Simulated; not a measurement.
Start of a relaxation of zinc blende InP, (110) cell, strained to AlAs (held in plane at the lattice of AlAs):

```
CELL_PARAMETERS angstrom
      4.05122     0.00000     0.00000
      0.00000     5.72716     0.00000
      0.00000     0.00000     4.32767
ATOMIC_POSITIONS crystal
  In 0.00000 0.00000 0.00000
  P  0.50000 0.25000 0.00000
  In 0.50000 0.50000 0.50000
  P  0.00000 0.75000 0.50000
```

Level of theory: PBE (plane waves to 420 eV, PAW). Scalar-relativistic, without spin–orbit coupling. Its k-point mesh 8×6×7, Fermi–Dirac width 0.01 eV.

Held fixed: cell quantities a, b, angles; free forces relaxed under 0.01 eV/Å.

Q: What does it relax into, and how much energy is released?

A: The energy falls by 0.042 eV, and the end has space group Imm2, which the start had and the run cannot lower.

```
CELL_PARAMETERS angstrom
      4.05122     0.00000     0.00000
      0.00000     5.72716     0.00000
      0.00000     0.00000     4.33962
ATOMIC_POSITIONS crystal
  In 0.00000 0.99350 0.00000
  P  0.50000 0.25650 0.00000
  In 0.50000 0.49350 0.50000
  P  0.00000 0.75650 0.50000
```
